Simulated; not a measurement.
How far PBE and r2SCAN part for CdTe, 7 layers

Base system: CdTe in the zinc blende structure (space group F-43m, No. 216; a = 6.6180 Å). Axes: x, y, z lie along the cube axes.

(Cell as relaxed with PBE.)

Levels (PAW): PBE (420 eV, no spin-orbit coupling); r2SCAN (500 eV, no SOC).

Each level relaxes its own structure.

| base | PBE | r2SCAN |
|---|---|---|
| volume per atom | 36.23 Å³ | 35.25 Å³ |
| lattice parameter a | 6.618 Å | 6.558 Å |
| band gap | 0.59 eV | 1.17 eV |

Modification: a free-standing slab of 7 layers (14 atoms, 2 a layer) is cut normal to [110], with 15 Å of vacuum and the in-plane cell held at bulk.

```csv
quantity,PBE,r2SCAN
shortest interatomic distance,2.803 Å,___
excess energy per area of both faces (slab less bulk energy over the cell's area: twice a surface energy),0.41 J/m²,___
band gap,1.08 eV,___
```

Given the PBE results, estimate those of r2SCAN.


- shortest interatomic distance, r2SCAN: 2.776 Å
- excess energy per area of both faces (slab less bulk energy over the cell's area: twice a surface energy), r2SCAN: 0.54 J/m²
- band gap, r2SCAN: 1.58 eV

PBE's shortest interatomic distance lies 0.027 Å above r2SCAN's (1.0 %); PBE's excess energy per area of both faces lies 0.13 J/m² below r2SCAN's; PBE's band gap lies 0.50 eV below r2SCAN's. Neither level is exact; r2SCAN is the comparison here, not a measurement.

Slab and bulk use different k-meshes, which limits the precision of the excess energy. Spin-orbit coupling, missing from the scalar runs, can matter with Te. Stability against distortions was not tested.
